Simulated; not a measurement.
A run: Zr with a change (tensor shear ε_xy = +1.41 %); Kohn–Sham DFT with the PBE functional, run with PAW and 420 eV plane waves, no spin-orbit coupling.

Input:

Input:
```yaml
crystal:
  lattice:
    - [3.2304092456, 0.0455487704, 0]
    - [-1.5757582306, 2.7748420861, 0]
    - [0, 0, 5.1787915365]
  atoms:
    - { symbol: Zr, position: [0.3333333333, 0.6666666667, 0.75] }
    - { symbol: Zr, position: [0.6666666667, 0.3333333333, 0.25] }
basis: { ecutwfc: 420, ecutrho_ratio: 4, xc_grid: 2, fft_grid_basis: typed }
kpoints: { mp_grid: { grid: [21, 21, 11] } }
hamiltonian:
  xc: pbe
  dispersion: none
  pseudopotentials: { kind: paw }
scf: { occupations: { method: fermi_dirac, width: 0.1 }, convergence: { dr2_threshold: 0.0000000002 } }
relax: { f_tol: 0.005, max_steps: 50 }
output: { forces: true, stress: true }
checkpoint: { write: state.ck, write_every: 1000 }
```

Output (explanatory and most iteration lines left out):

```
Relaxation: its limit of steps is 50 (relax.max_steps)
Pseudopotential: Zr, paw, valence charge 12
Crystal: 2 atoms, lattice volume = 46.794 Å³
Basis set: ecut = 420 eV, 937 PW (Γ), exchange–correlation on 48×48×72 points (8 copies of the dense FFT grid, shifted against one another)
Bands: 16, of which v1, the nominal top of the filled ones, is band 12 counted from 1 (11 counted from 0)
Symmetry: 4 space group operations
Space group: P21/m (ITA 11), of the structure as read, at distance tolerance 3.6e-5 Å
k-points: 1326 of 4851
Functional: x = pbe(κ = 0.804, μ = 0.2195149727645171), c = pbe(β = 0.06672455060314922)
SCF iter   1: F=—  HF=-8367.700662 eV  |F-HF|=—  |Δ(HF+E_count)|=         —  Δρ=2.74e-3  dr2=1.36e-3  ethr=1.77e-3  ⟨swp⟩=4.8  Hψ=89977  notcnv=0
SCF iter   2: F=—  HF=-8367.699851 eV  |F-HF|=—  |Δ(HF+E_count)|=   8.11e-4  Δρ=1.66e-3  dr2=5.55e-4  ethr=5.66e-6  ⟨swp⟩=2.7  Hψ=46835  notcnv=0
SCF 1 converged in 7 iterations: F = -8367.700162 eV  dr2 = 1.98e-11
relax step   1: F+E_penalty+E_count = -8367.70016246 eV  Δ(F+E_penalty+E_count) = +0.000e0 eV  max|allowed force component| = 5.470e-2 eV/Å  Δτ_max = 0.0000 Å  (7 SCF iters, accepted)
Crystal: 2 atoms, lattice volume = 46.794 Å³
SCF iter   1: F=—  HF=-8367.701968 eV  |F-HF|=—  |Δ(HF+E_count)|=         —  Δρ=1.38e-3  dr2=5.54e-4  ethr=2.23e-6  ⟨swp⟩=2.0  Hψ=84935  notcnv=0
SCF iter   2: F=—  HF=-8367.701899 eV  |F-HF|=—  |Δ(HF+E_count)|=   6.87e-5  Δρ=8.04e-4  dr2=2.09e-4  ethr=2.23e-6  ⟨swp⟩=1.0  Hψ=21216  notcnv=0
SCF 2 converged in 6 iterations: F = -8367.701872 eV  dr2 = 3.44e-11
relax step   2: F+E_penalty+E_count = -8367.70187238 eV  Δ(F+E_penalty+E_count) = -1.710e-3 eV  max|allowed force component| = 9.595e-3 eV/Å  Δτ_max = 0.0266 Å  (6 SCF iters, accepted)
Crystal: 2 atoms, lattice volume = 46.794 Å³
SCF iter   1: F=—  HF=-8367.701943 eV  |F-HF|=—  |Δ(HF+E_count)|=         —  Δρ=3.35e-4  dr2=3.16e-5  ethr=1.35e-6  ⟨swp⟩=3.9  Hψ=65556  notcnv=0
SCF iter   2: F=—  HF=-8367.701940 eV  |F-HF|=—  |Δ(HF+E_count)|=   3.43e-6  Δρ=1.96e-4  dr2=1.21e-5  ethr=1.32e-7  ⟨swp⟩=1.0  Hψ=31825  notcnv=0
SCF 3 converged in 5 iterations: F = -8367.701938 eV  dr2 = 5.89e-11
relax step   3: F+E_penalty+E_count = -8367.70193818 eV  Δ(F+E_penalty+E_count) = -6.580e-5 eV  max|allowed force component| = 1.713e-4 eV/Å  Δτ_max = 0.0064 Å  (5 SCF iters, accepted)
SCF converged after 5 iterations
Free energy (F): -8367.701938 eV
Internal energy: -8367.630138 eV  (E = F + TS)
E sigma→0 (E₀):  -8367.666038 eV
Entropy (-TS):   -0.071800 eV (-35.900 meV/atom)
Fermi energy:    13.885167 eV
--- Forces (eV/Å), atoms counted from 1 ---
  atom   1  Zr     0.00017129    -0.00006783     0.00000000
  atom   2  Zr    -0.00017129     0.00006783    -0.00000000
--- Stress (GPa, compression-positive) ---
       -0.000802      -0.894856       0.000000
       -0.894856       0.061627      -0.000000
        0.000000      -0.000000      -0.081992
  P = ⅓ Tr σ = -0.0071 GPa (-0.071 kbar)
--- Relaxed structure (3 steps of the walk, 3 accepted, 0 SCFs on fresh bases) ---
  atoms:
    - { symbol: Zr, position: [0.3231863650477461, 0.6664729674308308, 0.7500000000000001] }
    - { symbol: Zr, position: [0.6768136349522537, 0.33352703256916905, 0.25000000000000006] }
```

The cells carry an imposed strain or load. Whether these cells are dynamically stable was not tested. The final runs are not spin-polarised. The cell was made from Zr in the hcp (Mg type) structure (space group P6_3/mmc, No. 194) by this change: tensor shear ε_xy = +1.41 %.
